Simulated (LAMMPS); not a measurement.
One set-up with several potentials: 320 Cu atoms arriving one at a time, 3 ps apart with 0.2 eV each, on 1073 to 1075 Å² of the (001) face of Cu (fcc) held at 480 K.

Potentials compared:
- EAM-type AlCu.adp: classical MD, pair style adp, file AlCu.adp (LAMMPS); Apostol and Mishin, Phys Rev B 83, 054116 (2011)
- EAM-type CuNi.eam.alloy: classical MD, pair style eam/alloy, file CuNi.eam.alloy (LAMMPS); Onat and Durukanoglu, J Phys Cond Matt, 26, 035404 (2014)
- EAM-type Cu_mishin1.eam.alloy: classical MD, pair style eam/alloy, file Cu_mishin1.eam.alloy (LAMMPS); Mishin, Phys Rev B, 63, 224106 (2001)

| potential | height | roughness |
|---|---|---|
| EAM-type AlCu.adp | 3.9 Å | 1.0 Å |
| EAM-type CuNi.eam.alloy | 3.9 Å | 1.1 Å |
| EAM-type Cu_mishin1.eam.alloy | 4.0 Å | 1.4 Å |

Height is the mean above the old surface; roughness is the rms over the tops of 6 x 6 columns. Each potential was run once, so small differences between rows may be chance.

Caution: growth rates of MD are many orders above those of real deposition.
